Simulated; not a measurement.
Ag, alloy series

Base system: Ag in the fcc (Cu type) structure (space group Fm-3m, No. 225; a = 4.054 Å).

The other end (x = 1) is Cu in the fcc (Cu type) structure (space group Fm-3m, No. 225): 11.32 Å³/atom, gap zero.

Cu replaces a fraction x of Ag; each row is one arrangement (x, atoms in the cell, starting space group or random), fully relaxed.

Levels (PAW): PBEsol (420 eV, no SOC); r2SCAN (500 eV, no spin-orbit coupling).

Pressures by level, all at the geometries relaxed with PBEsol:

```tsv
case	PBEsol	r2SCAN
base	0.0 GPa	4.2 GPa
x(Cu) = 0.25, 4 atoms, P4/mmm	0.0 GPa	3.8 GPa
x(Cu) = 0.25, 4 atoms, Cmmm	0.0 GPa	3.8 GPa
x(Cu) = 0.75, 4 atoms, Pmmm	0.0 GPa	2.7 GPa
x(Cu) = 0.75, 4 atoms, P4/mmm	0.0 GPa	2.6 GPa
```

Single points use the geometry relaxed with PBEsol. Their cutoffs differ, which shifts pressures a little. These are small ordered cells, not random alloys; other orderings at the same x differ. Whether these cells are dynamically stable was not tested. The final runs are not spin-polarised.
